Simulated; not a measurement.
We consider zinc-blende PbTe (model structure), described by PBE (plane waves, PAW).

Settings: plane-wave cutoff 500 eV, 10×10×10 k mesh, Fermi–Dirac smearing 0.05 eV, scalar-relativistic PAW data made under PBE.

Cell (relaxed at this level):

```cif
data_Pb4Te4
_chemical_formula_sum 'Te4 Pb4'
_space_group_name_H-M_alt 'F-43m'
_space_group_IT_number 216
_space_group_name_Hall 'F -4 2 3'
_cell_length_a 7.33448
_cell_length_b 7.33448
_cell_length_c 7.33448
_cell_angle_alpha 90.000
_cell_angle_beta 90.000
_cell_angle_gamma 90.000
loop_
_atom_site_label
_atom_site_type_symbol
_atom_site_symmetry_multiplicity
_atom_site_Wyckoff_symbol
_atom_site_fract_x
_atom_site_fract_y
_atom_site_fract_z
_atom_site_occupancy
Te1 Te 4 d 0.75000 0.75000 0.75000 1
Pb1 Pb 4 a 0.00000 0.00000 0.00000 1
```
(The calculation used a cell of 2 atoms; values per cell refer to that cell.)

Question: Give the computed band gap.

Answer: 
* **band gap**: 0.69 eV (on the SCF k mesh)

Note: the relaxation could raise the start's symmetry but not lower it, so the cell can be a saddle point.

Spin–orbit coupling is not included; with these elements it can move the gap by several tenths of an eV or more.

The computed numbers hold no vibrational or temperature effects.

The result took around 60 core-seconds (rough).

A model structure was made by putting elements into a prototype or built by hand; it is no filed structure, need not be a known phase, and can be a saddle point held by its symmetry.
